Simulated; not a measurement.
```yaml
crystal:
  lattice:
    - [3.96793, 0.00000, 0.00000]
    - [0.00000, 3.96793, 0.00000]
    - [0.00000, 0.00000, 31.83449]
  atoms:
    - { symbol: Cl, position: [0.25000, 0.75000, 0.23359] }
    - { symbol: Ag, position: [0.75000, 0.25000, 0.23832] }
    - { symbol: Cl, position: [0.75000, 0.25000, 0.32461] }
    - { symbol: Ag, position: [0.25000, 0.75000, 0.32207] }
    - { symbol: Cl, position: [0.25000, 0.75000, 0.41155] }
    - { symbol: Ag, position: [0.75000, 0.25000, 0.41241] }
    - { symbol: Cl, position: [0.75000, 0.25000, 0.50000] }
    - { symbol: Ag, position: [0.25000, 0.75000, 0.50000] }
    - { symbol: Cl, position: [0.25000, 0.75000, 0.58845] }
    - { symbol: Ag, position: [0.75000, 0.25000, 0.58759] }
    - { symbol: Cl, position: [0.75000, 0.25000, 0.67539] }
    - { symbol: Ag, position: [0.25000, 0.75000, 0.67793] }
    - { symbol: Cl, position: [0.25000, 0.75000, 0.76641] }
    - { symbol: Ag, position: [0.75000, 0.25000, 0.76168] }
```

No spin polarisation.

The values are results of plane-wave PAW DFT at the PBE level (unnamed code 420 eV), no spin-orbit coupling, not measurements. Settings: 8×8×1 k-points, 0.05 eV Fermi–Dirac smearing. The cell is a slab with vacuum along z.

Question: What is the computed gap character?

Answer: Indirect, X → Γ.

Question: Predict the band gap.

Answer: 1.00 eV.

Question: Predict the smallest direct gap.

Answer: 2.24 eV.

Whether these cells are dynamically stable was not tested. The cell was made from AgCl in the rock salt structure (space group Fm-3m, No. 225) by this change: a free-standing slab of 7 layers (14 atoms, 2 a layer) is cut normal to the z axis, with 15 Å of vacuum and the in-plane cell held at bulk.
